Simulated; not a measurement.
Take AlAs in the zinc blende structure (space group F-43m, No. 216; a = 5.675 Å) as the base.

Levels (PAW): PBEsol (420 eV, no spin-orbit coupling); r2SCAN (500 eV, no spin-orbit coupling); HSE06 (420 eV, spin-orbit coupling left out).

One geometry, relaxed with PBEsol, under each level:

Notes on the quantities. hole mass: degenerate bands, along [100].

| level | band gap | lowest conduction level above the VBM at special points | electron mass | hole mass | pressure |
|---|---|---|---|---|---|
| PBEsol | 1.34 eV | X 1.34 eV; Γ 1.91 eV; L 2.05 eV; K 2.16 eV | 0.87 mₑ along k, 0.24 mₑ across (at X) | 0.11, 0.48, 0.48 mₑ (at Γ) | 0.00 GPa |
| r2SCAN | [?] | [?] | [?] | [?] | [?] |
| HSE06 | 2.09 eV | X 2.09 eV; Γ 2.89 eV; L 2.90 eV | – | – | – |

### Question
Give the withheld r2SCAN results.

### Answer

- r2SCAN, band gap: 1.81 eV
- r2SCAN, lowest conduction level above the VBM at special points: X 1.81 eV; Γ 2.65 eV; L 2.63 eV; K 2.64 eV
- r2SCAN, electron mass: 0.82 mₑ along k, 0.24 mₑ across (at X)
- r2SCAN, hole mass: 0.14, 0.48, 0.48 mₑ (at Γ)
- r2SCAN, pressure: 0.13 GPa

Single points use the geometry relaxed with PBEsol. Their cutoffs differ, which shifts pressures a little. HSE06 was sampled on its mesh, a few special points and the semilocal edge points, so its gap is an upper bound. Effective masses come from finite differences of ±0.01 Å⁻¹. Along k means along the line from Γ to the band edge. Stability against distortions was not tested.
